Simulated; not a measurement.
**ZnCu2SnSe4: element substitutions**

Consider ZnCu₂SnSe₄ (space group I-4, No. 82).

Space group I-4 (No. 82); a = b = 5.7636 Å, c = 11.5260 Å, α = β = γ = 90.00°

```json
[
 {"atom": "Cu", "site": "2a", "symmetry": "-4..", "x": "0.0000", "y": "0.0000", "z": "0.0000"},
 {"atom": "Cu", "site": "2c", "symmetry": "-4..", "x": "0.0000", "y": "0.5000", "z": "0.2500"},
 {"atom": "Zn", "site": "2d", "symmetry": "-4..", "x": "0.5000", "y": "0.0000", "z": "0.2500"},
 {"atom": "Sn", "site": "2b", "symmetry": "-4..", "x": "0.0000", "y": "0.0000", "z": "0.5000"},
 {"atom": "Se", "site": "8g", "symmetry": "1", "x": "0.2597", "y": "0.2690", "z": "0.3698"}
]
```
(The calculation used a cell of 8 atoms; values per cell refer to that cell.)

Each row replaces one element on all its sites; cell and atoms are relaxed.

Level of theory: PBE (PAW; 420 eV plane waves; no SOC).

Q: Only one of these has a band gap. Which?
A) Sn → Pt
B) Se → Br
C) Sn → Be

A: B, Se → Br. Computed: Sn → Pt: zero; Se → Br: 0.52 eV; Sn → Be: zero

No phonon test of stability was made. As relaxed here, ZnCu2PtSe4, ZnCu2SnBr4 and BeZnCu2Se4 are hypothetical phases, not in the database extracts checked. No Hubbard U is applied. All final runs are without spin polarisation. ZnCu2SnBr4 changed shape or symmetry markedly on relaxing and may have left the parent's structure type. ZnCu2PtSe4 has a high density of states at the Fermi level and may be magnetic at this level. Gaps under 0.05 eV, about the width of the smearing, are given as zero. A zero or small gap of ZnCu2SnSe4 can be the functional's error rather than a property of the material.
